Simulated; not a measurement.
**bcc Mo (1 1 0) on monoclinic HfO2 (0 1 0), 1 Mg on Hf sites of the substrate and one O taken out at each interface (film strained to the substrate, started from cuts of the bulks and a machine-learned relaxation; slabs Hf8Mg2O20 and Mo20, which can lie off the formulas)**

A periodic stack without vacuum, bcc Mo (1 1 0) on monoclinic HfO2 (0 1 0), 1 Mg on Hf sites of the substrate and one O taken out at each interface (film strained to the substrate, started from cuts of the bulks and a machine-learned relaxation; slabs Hf8Mg2O20 and Mo20, which can lie off the formulas): substrate slab Hf8Mg2O20, film Mo20, surface cells [[0, 1], [-1, 0]] and [[-2, 0], [-3, -2]], film strained by -2.3 and -1.3 %, outermost planes O/O and Mo/Mo as cut, which need not be the usual terminations and can put a slab off its formula.

The start was prepared with a machine-learned potential, and the result is one local minimum, with the in-plane cell held and forces under 0.04 eV/Å; the film can end far from its bulk form.

Computed with PBE (plane waves to 420 eV, PAW). Spin–orbit coupling is left out; the runs are not spin-polarised; PBE gaps are too small against experiment. Its k-point mesh 5×5×1, Fermi–Dirac width 0.05 eV.

* **interface area**: 27.2 Å²
* **period**: 25.95 Å
* **heights between the nearest atoms of the two slabs at the two interfaces**: 1.87 and 1.87 Å
* **Hf–Mo contacts across the interfaces within 1.22 times the sum of covalent radii**: 4, mean 3.70 Å
* **Mg–Mo contacts across the interfaces within 1.22 times the sum of covalent radii**: 4, mean 3.56 Å
* **Mo–O contacts across the interfaces within 1.22 times the sum of covalent radii**: 4, mean 1.89 Å

```xyz
50
Lattice="5.3516 0.0013 -0.1019 0.8666 5.0877 0.1135 0.6262 -0.6089 25.9389" Properties=species:S:1:pos:R:3 pbc="T T T"
Hf     1.6691     2.0581     2.6077
Mg     4.2913     4.0231     2.3881
Hf     1.6300     4.0436     5.2341
Hf     4.3469     1.7013     4.5529
O      0.6952     0.6600     3.8415
O      5.2362     5.0759     5.7840
O      4.1768     5.9040     3.0323
O      0.2414     2.8140     1.2041
O      5.6163     3.1674     3.6396
O      2.9070     3.2010     3.7627
O      2.8672     3.1652     1.1514
Hf     1.7782     1.7018     7.7426
Hf     4.3614     3.9351     7.2971
Hf     1.7929     3.9359    10.4870
Hf     4.5098     1.5934     9.8057
O      0.9033     0.5610     9.2555
O      4.5781    -0.1102    11.0851
O      2.6043     5.0695     6.6910
O      3.5354     0.5672     8.3490
O      5.7883     2.5896     6.2069
O      5.7028     3.0485     8.7306
O      3.0247     3.0595     8.8537
O      3.1147     2.5771     6.1863
Mg     1.8486     1.6145    12.6516
Hf     4.4706     3.5794    12.4321
O      1.9630    -0.2664    12.0072
O      5.8751     2.4711    11.2980
O      5.8992     2.8245    13.8349
O      3.2725     2.4735    13.8894
O      3.2329     2.4363    11.2776
Mo     1.5222     0.0732    16.0921
Mo     4.2097     0.0961    16.0413
Mo     0.6136     2.6596    15.8126
Mo     3.2838     2.6267    15.7709
Mo     5.1000     1.3323    18.1575
Mo     2.4197     1.3319    18.1918
Mo     4.2584     3.8276    18.2292
Mo     1.5821     3.8291    18.2815
Mo     3.3822     2.5196    20.4898
Mo     6.0581     2.5204    20.4387
Mo     1.6126    -0.0271    20.4627
Mo     4.2855    -0.0211    20.4030
Mo     1.6648     3.7079    22.8220
Mo     4.3452     3.7086    22.7873
Mo     5.1830     1.2112    22.6980
Mo     2.5067     1.2125    22.7503
Mo     4.3756    -0.1226    24.7743
Mo     1.6888    -0.1453    24.8243
Mo     3.4812     2.4125    25.2086
Mo     6.1510     2.3802    25.1657
```
